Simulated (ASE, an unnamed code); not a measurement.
KMgF3 (cubic perovskite), cell K8Mg8F24, started from the crystal [in the CHGNet run: it stayed crystalline; mean temperature 292 K (target 300 K); density 2.94 g/cm³, volume +7 % from the start crystal's], 300 K. 6 frames were taken from MD with the machine-learned potential CHGNet 0.3.0 run with ASE and computed both with PBE run with the unnamed code and with the machine-learned potential CHGNet 0.3.0.

```json
{
 "plane_wave_cutoff": "420 eV",
 "k-points": "Γ only",
 "Fermi-Dirac width": "0.026 eV",
 "spin": "not polarised; no spin-orbit coupling"
}
```

The cell was prepared with CHGNet: settle: 800 steps of 1.5 fs, 300 K, Langevin with a Berendsen-type barostat every 10 steps; hold: 300 steps, 300 K, NVT (Langevin) at the mean cell. A crystal that survives a few picoseconds in a small periodic cell needn't be the stable phase at this temperature. On the run's last frame a denser k-mesh moved the forces by 0.002 eV/Å rms, the static pressure by -0.06 GPa and the free energy by -2 meV/atom, which is about how far such values are converged.

Problem. Is the potential accurate for this state? Give its errors.

Solution. 
The rms force component in DFT is 0.43 eV/Å. The rms force difference, CHGNet less DFT is 0.043 eV/Å and the relative force difference comes out as 10 %. The slope of CHGNet against DFT forces is 0.91 and the rms difference of relative energies is 0.3 meV/atom. The spread of DFT energies over the frames is 2.8 meV/atom. The static pressure, CHGNet less DFT is +0.06 GPa and the force difference by element is F 0.035, K 0.035, Mg 0.064 eV/Å.
Forces are off by 10 % of their rms size. The potential was trained on another code's PBE and PBE+U relaxation paths of database crystals (MPtrj), so part of the difference may be that of settings. The k-mesh explains little of the force difference: a denser one moves the DFT forces of one frame by only 0.002 eV/Å rms. But it moves the pressure by -0.06 GPa, as much as the whole pressure difference, which is therefore not resolved here.
